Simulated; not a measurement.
Substrate model: C(111) 1x1 surface, 12 top atoms, 3 bilayers, bottom bilayer H-capped and fixed, every top atom capped by H; cell 7.5 x 8.7 Å; about 5 Å thick over the host's atoms, 36 atoms held. Level of theory: PBE-D3(BJ) (plane waves to 420 eV, PAW). Sampling: 2x1x1 k points. The slab states were run without spin polarisation. No spin-orbit coupling. Slab thickness, cell and mesh are as stated and are not converged limits. All energies are electronic energies at 0 K, without vibrations. Each state was relaxed from one prepared geometry.

One InCl3 a cell is brought to C(111):H. Relaxed result near the molecule:

```
atom    x (Å)  y (Å)   z (Å)
------  -----  -----  ------
H(15)   1.253  2.174   7.817
H(47)   3.774  2.168   7.816
H(62)   2.512  4.354   7.818
H(63)   3.773  6.536   7.813
H(79)   6.292  2.172   7.815
H(94)   5.030  4.354   7.817
In(a0)  3.972  3.773  10.150
Cl(a1)  3.520  6.047  10.446
Cl(a2)  6.177  3.058  10.433
Cl(a3)  2.224  2.249  10.431
```

Q: What is the adsorption energy against the free InCl3 and the slab before, and how much of it is dispersion?

A: -0.61 eV (negative: bound); the D3 term gives -0.62 eV of it. Its closest contacts to the rest of the cell: In(a0)...H(94) 2.63 Å, Cl(a1)...H(63) 2.69 Å, Cl(a2)...H(79) 2.77 Å.

Here InCl3 is the monomer.
